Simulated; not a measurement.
# MgSe: transverse stress against strain

MgSe (rock salt, Fm-3m, 20.485 Å³/atom at rest, cube axes along x, y and z) under a strain ε along a cube axis (axis z), the other axes held. r2SCAN in a plane-wave DFT program (PAW, default set), 500 eV, 10×10×10 Γ-centred mesh, Fermi-Dirac smearing 0.05 eV; ions are relaxed within the symmetry of each cell. Stress is positive for a compressed cell.

Here s stands for strain and y for stress xx.

| strain (%) | stress xx (GPa) |
|---|---|
| -3.00 | ? |
| -1.50 | 0.56 |
| -1.00 | 0.37 |
| -0.50 | 0.18 |
| 0.00 | -0.01 |
| 0.50 | -0.19 |
| 1.00 | -0.37 |
| 1.50 | -0.55 |

### Question
Fit y against s with a straight line, and predict the withheld value at s = -3.00.

### Answer
Means: s 0, y -0.001. About the means, the sum of products is -2.5900 and the sum of squares of s is 7.0000; the slope is their ratio. Least squares gives y = -0.001 - 0.3700·s. Residuals (row less fit): 0.006, 0.001, -0.004, -0.009, -0.004, 0.001, 0.006; standard error 0.006 (degrees of freedom: 5). The slope gives the elastic constant C12 = 37 ± 0.2 GPa. At the withheld row, y = -0.001 - 0.3700 × (-3.0) = 1.109 GPa. The calculation gives 1.18 GPa, 0.071 GPa above the prediction (4.1 % of the range of y in the table). The row lies outside the fitted rows, so this is an extrapolation. From the scatter of the fitted rows alone, a prediction at this place has a standard error of 0.010 GPa, so the miss is 7.1 times that.

One order more, fitted to all 13 runs of the series, follows each within 0.01, so the miss is the next term of a smooth law. Rows are the converged runs of the series near zero and its far end; series whose fitted rows scatter by over a few per cent of the range, as at a crossing or softening among them, aren't shown in this form. Most that stay on the fit to the last digits aren't either.
